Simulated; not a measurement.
The parent structure is BN in the h-BN type structure (space group P6_3/mmc, No. 194; a = 2.5058 Å, c = 6.6162 Å; layered, stacked along the Cartesian z axis). Axes: x lies along a and z along c of the hexagonal cell.

Perturbation: uniaxial strain ε_yy = −5.33 %, all other strain components held at zero, atoms relaxed at fixed cell.

Levels (PAW, earlier PAW set): PBE-D3(BJ) (420 eV, without spin-orbit coupling); r2SCAN (500 eV, spin-orbit coupling left out); HSE06 (420 eV, scalar-relativistic without spin-orbit coupling); PBE+SOC (420 eV, spin-orbit coupling included).

One geometry, relaxed with PBE-D3(BJ), under each level:

```json
[
 {"level": "PBE-D3(BJ)", "band gap": "4.19 eV", "lowest conduction level above the VBM at special points": "S 4.19 eV; Y 4.42 eV; R 4.60 eV; E₀ 4.72 eV"},
 {"level": "r2SCAN", "band gap": "4.73 eV", "lowest conduction level above the VBM at special points": "S 4.73 eV; Y 4.98 eV; R 5.15 eV; E₀ 5.37 eV"},
 {"level": "HSE06", "band gap": "(withheld)", "lowest conduction level above the VBM at special points": "(withheld)"},
 {"level": "PBE+SOC", "band gap": "4.19 eV", "lowest conduction level above the VBM at special points": "S 4.19 eV; Y 4.42 eV; R 4.60 eV; E₀ 4.72 eV"}
]
```

Problem. Give the withheld HSE06 results, with the conduction levels at S, Y and R.

Solution. 
- HSE06, band gap: 5.48 eV
- HSE06, lowest conduction level above the VBM at special points: S 5.48 eV; Y 5.72 eV; R 5.92 eV

Single points use the geometry relaxed with PBE-D3(BJ). HSE06 was sampled on its mesh, a few special points and the semilocal edge points, so its gap is an upper bound. The spin-orbit shifts are approximate. No phonon test of stability was made. Labels are those of the standard path for the cell's own space group.
